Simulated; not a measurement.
The reference is SiC in the zinc blende structure (space group F-43m, No. 216; a = 4.3797 Å). Axes: x, y, z lie along the cube axes.

(Cell as relaxed with PBE.)

Levels (PAW, earlier PAW set): PBE (420 eV, spin-orbit coupling left out); r2SCAN (500 eV, scalar-relativistic without spin-orbit coupling).

Each level relaxes its own structure.

| base | PBE | r2SCAN |
|---|---|---|
| volume per atom | 10.50 Å³ | 10.34 Å³ |
| lattice parameter a | 4.380 Å | 4.357 Å |
| band gap | 1.37 eV | 1.71 eV |

It is then changed as follows: biaxial strain +1.26 %, plane normal [001], relaxed out of plane (Cartesian); in-plane vectors clamped, the third vector and the atoms free.

| quantity | PBE | r2SCAN |
|---|---|---|
| volume per atom | 10.68 Å³ | ? |
| mean in-plane stress (compression positive) | -5.2 GPa | ? |

### Question
Given the PBE results, estimate those of r2SCAN.

### Answer

- volume per atom, r2SCAN: 10.51 Å³
- mean in-plane stress (compression positive), r2SCAN: -5.6 GPa

PBE's volume per atom lies 0.17 Å³ above r2SCAN's (1.6 %); PBE's in-plane stress lies 0.4 GPa above r2SCAN's. Neither level is exact; r2SCAN is the comparison here, not a measurement.

Stability against distortions was not tested.
